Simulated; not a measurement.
The parent structure is MgTe in the zinc blende structure (space group F-43m, No. 216; a = 6.5094 Å). Axes: x, y, z lie along the cube axes.

The values are results of PBE, without spin-orbit coupling, not measurements.

Strains are applied to the cell and any free atomic positions relax; under biaxial strain the out-of-plane vector relaxes too.

One change was made to it. Results:

The valence-band top at Γ (three highest levels, from the VBM) goes from 0.00, 0.00, 0.00 eV to 0.00, 0.00, -0.18 eV; the energy rises by 3.8 meV/atom; the band gap rises by 0.015 eV to 2.34 eV; the electron mass changes from 0.17 mₑ (at Γ) to 0.16 mₑ out of plane, 0.18 mₑ in plane (at Γ).

Which change produced these results?
A. biaxial strain −2.50 %, plane normal [111], relaxed out of plane
B. biaxial strain −1.67 %, plane normal [111], relaxed out of plane
C. biaxial strain −2.08 %, plane normal [111], relaxed out of plane
D. biaxial strain −0.42 %, plane normal [111], relaxed out of plane

B, biaxial strain −1.67 %, plane normal [111], relaxed out of plane. For comparison, the valence-band top at Γ in the other runs: biaxial strain −2.08 %, plane normal [111], relaxed out of plane gives 0.00, 0.00, -0.24 eV; biaxial strain −2.50 %, plane normal [111], relaxed out of plane gives 0.00, 0.00, -0.29 eV; biaxial strain −0.42 %, plane normal [111], relaxed out of plane gives 0.00, 0.00, -0.04 eV.

With Te present, leaving out spin-orbit coupling can change the band edges. Masses are band curvatures over ±0.01 Å⁻¹ around the edge. Stability against distortions was not tested.
